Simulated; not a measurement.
Input:

End structure of the (320) surface of diamond in its 1x1 cell, relaxed from an ideal cut (the real face may reconstruct), outermost plane spacing 0.25 Å in the ideal cut:

```xyz
47
Lattice="3.5715 0.0000 0.0000 -1.7858 6.4387 0.0000 0.0000 0.0000 27.5000" Properties=species:S:1:pos:R:3 pbc="T T T"
C     -0.3308     2.2954     8.3666
C     -0.8372     3.5695     8.4869
C     -0.1057     4.8890     8.6468
C     -0.6992     6.1498     8.8376
C      1.8871     1.0719     9.0677
C      0.8665     2.1656     9.2859
C      1.6979     3.4490     9.5191
C      0.9341     4.7152     9.7175
C      1.7977     5.9737     9.9534
C      2.7051     0.7574    10.2992
C      0.0081     1.9715    10.5768
C     -0.8999     3.2113    10.7894
C     -0.0004     4.4660    11.0085
C     -0.8758     5.6984    11.2523
C      1.8003     0.4893    11.5227
C      0.9102     1.7331    11.7840
C      1.7944     2.9747    12.0241
C      0.8999     4.2139    12.2545
C      1.7920     5.4491    12.4993
C      2.6900     0.2441    12.7611
C      0.0117     1.4840    13.0126
C      2.6903     2.7267    13.2566
C      0.0094     3.9664    13.5002
C     -0.8829     5.2005    13.7500
C      1.7951    -0.0041    13.9998
C      0.9045     1.2355    14.2434
C      1.7975     2.4783    14.4874
C      0.9042     3.7182    14.7389
C      1.7920     4.9518    15.0007
C      0.8998     6.1870    15.2455
C      0.0087     0.9876    15.4759
C      2.6960     2.2291    15.7160
C      0.0145     3.4729    15.9773
C     -0.8758     4.7025    16.2477
C     -0.0004     5.9350    16.4916
C      0.8858     0.7509    16.7106
C      1.7939     1.9908    16.9232
C      0.9193     3.2049    17.2008
C      1.7977     4.4272    17.5466
C      0.9341     5.6857    17.7825
C     -0.0879     0.5133    17.9809
C      2.6523     1.7967    18.2141
C      0.1014     2.8903    18.4323
C     -0.6992     4.2512    18.6624
C     -0.1057     5.5120    18.8532
C      0.9485     0.3928    19.0131
C      1.4549     1.6669    19.1333
```

Slab: 47 atoms, 11.4 Å thick at the start; k 7x4x1, smearing 0.025 eV, dipole-corrected; single point; on the structure that PBE left under its start's symmetry; no spin, no spin-orbit, no U.

Q: What is the computed surface energy (mean of both faces) (r2SCAN, at the PBE geometry)?

A: 6.02 J/m²

Q: Estimate the ionisation potential (bulk valence edge below the top vacuum level) that r2SCAN, at the PBE geometry returns for this input.

A: 6.36 eV

Q: Estimate the highest filled level below the top vacuum level that r2SCAN, at the PBE geometry returns for this input.

A: 5.94 eV

Q: Estimate the gap of the slab on its k-mesh that r2SCAN, at the PBE geometry returns for this input.

A: 1.10 eV
